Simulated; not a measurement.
Short convergence ladders for In2Ni3Se2 (R3m, 7 atoms in the cell)

```xyz
7
Lattice="2.7236 1.5725 4.7410 -2.7236 1.5725 4.7410 0.0000 -3.1450 4.7410" Properties=species:S:1:pos:R:3 pbc="T T T"
In     0.0000     0.0000     0.0500
In     0.0000     0.0000     7.1116
Ni     0.0000    -1.5725     2.3705
Ni     1.3618     0.7862     2.3705
Ni    -1.3618     0.7862     2.3705
Se     0.0000     0.0000     4.0222
Se     0.0000     0.0000    10.2010
```

Base method: LDA (PW92), default PAW files made with PBE (plane waves).

Base settings: basis.ecutwfc = 420 eV; kpoints.mp_grid.grid = 6 6 6; hamiltonian.xc = lda; hamiltonian.pseudopotentials = {kind: paw} (the program's default PAW files); scf.occupations.method = fermi_dirac; scf.occupations.width = 0.1 eV.

The count of work is k-points × plane waves × bands × iterations; it is no time. Core times come from one kind of shared machine, to one figure; runs under 30 s give none.

**Shifted k-point meshes**

In this ladder: kpoints.mp_grid.shift = 0.5 0.5 0.5.

Only quantities that move along the ladder and can be compared are tabulated.

```tsv
kpoints.mp_grid.grid	free energy less the last step's (meV/atom)	pressure (GPa)	largest difference of a force vector from the last step's (eV/Å)	count of work / last	core time / last (rough)
2 2 2	-12.59	-7.85	0.368	0.0063	–
4 4 4	-3.88	-7.10	0.031	0.028	–
6 6 6	0.22	-7.01	0.007	0.10	–
8 8 8	-0.05	-7.01	0.002	0.21	0.2
10 10 10	0.01	-7.01	0.001	0.39	0.4
14 14 14	0.00	-7.01	0.000	1.0	1
```

Coarsest kpoints.mp_grid.grid that holds the pressure within 0.1 GPa of the last step, with all finer ones: 4 4 4, at 0.028 of the last step's count of work; the step before is off by 0.84 GPa.

Coarsest kpoints.mp_grid.grid that holds the free energy within 1 meV/atom of the last step, with all finer ones: 6 6 6, at 0.10 of the last step's count of work; the step before is off by 3.9 meV/atom.

Coarsest kpoints.mp_grid.grid that holds the forces within 0.005 eV/Å of the last step, with all finer ones: 8 8 8, at 0.21 of the last step's count of work and about 0.2 of the last step's time; the step before is off by 0.007 eV/Å.

**The k-point mesh at a smearing width of 0.05 eV**

In this ladder: scf.occupations.width = 0.05 eV.

The second cell is the first with its lattice scaled by 0.98.

Only quantities that move along the ladder and can be compared are tabulated.

```tsv
kpoints.mp_grid.grid	free energy less the last step's (meV/atom)	energy of the compressed cell less the first (meV/atom)	pressure (GPa)	largest difference of a force vector from the last step's (eV/Å)	count of work / last	core time / last (rough)
3 3 3	-1.83	-28.80	-7.37	0.057	0.025	–
4 4 4	-2.70	-26.99	-7.10	0.025	0.069	–
5 5 5	0.40	-26.95	-7.08	0.057	0.10	–
7 7 7	-0.45	-27.48	-7.16	0.002	0.23	0.3
10 10 10	-0.08	-27.27	-7.13	0.003	0.61	0.7
12 12 12	0.00	-27.25	-7.12	0.000	1.0	1
```

Coarsest kpoints.mp_grid.grid that holds the forces within 0.02 eV/Å of the last step, with all finer ones: 7 7 7, at 0.23 of the last step's count of work and about 0.3 of the last step's time; the step before is off by 0.057 eV/Å.

Coarsest kpoints.mp_grid.grid that holds the pressure within 0.2 GPa of the last step, with all finer ones: 4 4 4, at 0.069 of the last step's count of work; the step before is off by 0.25 GPa.

Coarsest kpoints.mp_grid.grid that holds the free energy within 0.5 meV/atom of the last step, with all finer ones: 5 5 5, at 0.10 of the last step's count of work; the step before is off by 2.7 meV/atom.

The energy difference between the two cells stays within 1 meV/atom of the last step's from 4 4 4 on, the total only from 5 5 5 on: at 4 4 4 most of the error is common to both cells and cancels, while at 3 3 3 little of it does.

**The mesh under tetrahedron occupations**

In this ladder: scf.occupations.method = tetrahedron; scf.occupations.width = default.

Only quantities that move along the ladder and can be compared are tabulated.

```tsv
kpoints.mp_grid.grid	free energy less the last step's (meV/atom)	pressure (GPa)	largest difference of a force vector from the last step's (eV/Å)	count of work / last	core time / last (rough)
3 3 3	-0.45	-7.35	0.147	0.021	–
4 4 4	-2.98	-7.14	0.098	0.041	–
5 5 5	-0.37	-7.11	0.101	0.067	–
7 7 7	-0.69	-7.13	0.019	0.15	0.1
11 11 11	-0.02	-7.14	0.015	0.51	0.5
14 14 14	0.00	-7.16	0.000	1.0	1
```

Coarsest kpoints.mp_grid.grid that holds the pressure within 0.1 GPa of the last step, with all finer ones: 4 4 4, at 0.041 of the last step's count of work; the step before is off by 0.19 GPa.

Coarsest kpoints.mp_grid.grid that holds the free energy within 0.5 meV/atom of the last step, with all finer ones: 11 11 11; the step before is off by 0.69 meV/atom.

Coarsest kpoints.mp_grid.grid that holds the forces within 0.01 eV/Å: not settled: the last two steps still differ by 0.015 eV/Å, over half the tolerance, so the ladder does not show it.

On the base run: the starting cell comes from a database of computed structures (which also holds hypothetical and non-ambient phases and stackings), without a prior relaxation at this level. Its lattice was rescaled by up to half a per cent. One atom (the first In) was moved a little off its site on purpose, which lowers the symmetry from R-3m to R3m. Spin polarisation is off, so a magnetic state, if there is one, cannot be reached. In the base run, with a pressure of about -7 GPa the cell is away from its equilibrium volume at this level. The program's pressure includes its estimate of the finite-basis (Pulay) stress.

Keys are those of the program.
